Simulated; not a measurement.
What tensor shear ε_xz = +0.29 % does to Mg

Start from Mg in the hcp (Mg type) structure (space group P6_3/mmc, No. 194; a = 3.195 Å, c = 5.197 Å; relaxed with 0.1 eV smearing). Axes: x lies along a and z along c of the hexagonal cell.

Modification: a pure shear with ε_xz = ε_zx = 0.0029; the atoms relax in the strained cell.

All numbers come from plane-wave PAW DFT at the PBE level (unnamed code 420 eV), spin-orbit coupling left out. Γ-centred 21×21×11 mesh, Fermi–Dirac width 0.1 eV.

```csv
quantity,base,changed,shift
volume per atom,22.97 Å³,22.97 Å³,0.00 Å³
space group,P6_3/mmc (No. 194),C2/c (No. 15),–
energy relative to the base (free energy F),0 meV/atom,0.0 meV/atom,0.0 meV/atom
"pressure (mean of the normal stresses, compression positive)",0.0 GPa,0.0 GPa,0.0 GPa
band gap,zero,zero,–
"stress (xx, yy, zz, yz, xz, xy; compression positive)",–,"(0.0, 0.0, 0.0, 0.0, -0.1, 0.0) GPa",–
```

Final structure:

```
Mg
1.0
    3.19522     0.00000     0.00927
   -1.59761     2.76714    -0.00463
    0.01507     0.00000     5.19658
Mg
2
Direct
  0.66667   0.33333   0.75000
  0.33333   0.66667   0.25000
```

Stability against distortions was not tested.
